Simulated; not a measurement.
Subject: the surface energy of the Au(111) slab, the mean of its two faces. Reaction: 15 Au (fcc) → cell A.

A: a slab of Au (fcc, Fm-3m) cut along (111), 15 atoms, hexagonal cell of 2.94 Å (7.5 Å²), symmetry P-3m1, 33.6 Å thick under 16 Å of vacuum, in-plane vectors held at the crystal's; planes from bottom to top: Au × 15; all atoms within 0.5 Å of the crystal's sites, so no reconstruction; spin state with PBE: run without spin.

The program with PAW potentials; structures come from PBE relaxations, nuclei static, no net charge. The program runs with its default PAW set. Other levels take these structures. The lattices are those relaxed with PBE, so at other levels the solids can be strained, which can shift their surface energies either way. No level includes a dispersion term: those computed with PBE (D3(BJ)) and r2SCAN (D4) are taken off. The runs are scalar-relativistic, without spin-orbit coupling.

Measured surface energy, not of this face alone: 1.50 J/m² (liquid surface tension extrapolated to 0 K by a phenomenological method; average over faces; as tabulated in Patra and co-workers, 2017, arXiv:1702.08515). It is no value for one ideal face, so it sets the scale and ranks no level.

**Question.** What do the levels (PBE, LDA, PBEsol, RPBE, r2SCAN) give beside the measured value?

**Answer.** 
| Functional | computed (J/m²) | computed less measured |
|---|---|---|
| PBE | 0.74 | -0.76 |
| LDA | 1.22 | -0.28 |
| PBEsol | 1.05 | -0.45 |
| RPBE | 0.52 | -0.98 |
| r2SCAN | 0.92 | -0.58 |

The levels span 0.70 J/m², from RPBE (0.52) to LDA (1.22).
